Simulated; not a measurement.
Starting structure for H2O on the 1x1 (100) surface of monoclinic ZrO2 (cut with top plane 2 O), one in a 1x1 cell, started at the site 'hollow O-O-O over O at depth 6.9 Å'.

Host crystal: monoclinic ZrO2, with a band gap (PBE, scalar-relativistic without spin-orbit coupling).

```
CELL_PARAMETERS angstrom
      5.24177     0.00000     0.00000
      0.00000     5.37884     0.00000
      0.00000     0.00000    29.00000
ATOMIC_POSITIONS crystal
  O  0.19624 0.87249 0.33776
  O  0.30376 0.37249 0.33776
  Zr 0.07348 0.16444 0.37438
  Zr 0.42652 0.66444 0.37438
  O  0.74107 0.90195 0.40069
  O  0.75893 0.40195 0.40069
  O  0.24260 0.43749 0.42438
  O  0.25740 0.93749 0.42438
  Zr 0.55443 0.17422 0.45111
  Zr 0.94557 0.67422 0.45111
  O  0.66766 0.50149 0.48762
  O  0.83234 0.00149 0.48762
  O  0.16766 0.67438 0.51238
  O  0.33234 0.17438 0.51238
  Zr 0.05443 0.00165 0.54889
  Zr 0.44557 0.50165 0.54889
  O  0.74260 0.73839 0.57562
  O  0.75740 0.23839 0.57562
  O  0.24107 0.27393 0.59931
  O  0.25893 0.77393 0.59931
  Zr 0.57348 0.01144 0.62562
  Zr 0.92652 0.51144 0.62562
  O  0.69624 0.30339 0.66224
  O  0.80376 0.80339 0.66224
  O  0.19624 0.46226 0.71672
  H  0.31071 0.60541 0.72189
  H  0.31071 0.31910 0.72189
```

Computed with PBE (plane waves to 420 eV, PAW).

Slab: 27 atoms, 9.4 Å thick at the start under the adsorbate (thin: gaps and levels are the slab's own); k 4x4x1, smearing 0.01 eV, dipole-corrected; 12 atoms held, the rest relaxed; no symmetry held; no spin, no spin-orbit, no U, no dispersion correction. Held atoms (counted from 1): 1, 2, 3, 4, 5, 6, 7, 8, 9, 10, 11, 12.

Which atoms move most when this structure relaxes, how far, and what energy is gained?

the energy falls by 0.92 eV. At the end it is bonded to Zr. In PBE it is, or lies within 0.03 eV of, the lowest of the starts that converged. Moves over a fifth of the largest (Å, atoms counted from 1):

```json
[
 {"atom": "H27", "Δx": "0.54", "Δy": "0.57", "Δz": "-1.23"},
 {"atom": "O25", "Δx": "0.14", "Δy": "0.10", "Δz": "-0.89"},
 {"atom": "H26", "Δx": "-0.52", "Δy": "-0.19", "Δz": "-0.20"}
]
```

Path of the relaxation:

| step | E − E_final (eV) | largest force component (eV/Å) |
|---|---|---|
| 1 | 0.921 | 0.638 |
| 3 | 0.651 | 0.791 |
| 5 | 0.428 | 1.060 |
| 7 | 0.164 | 0.460 |
| 8 | 0.095 | 0.788 |
| 11 | 0.005 | 0.083 |
| 13 | 0.000 | 0.111 |
| 15 | 0.000 | 0.029 |
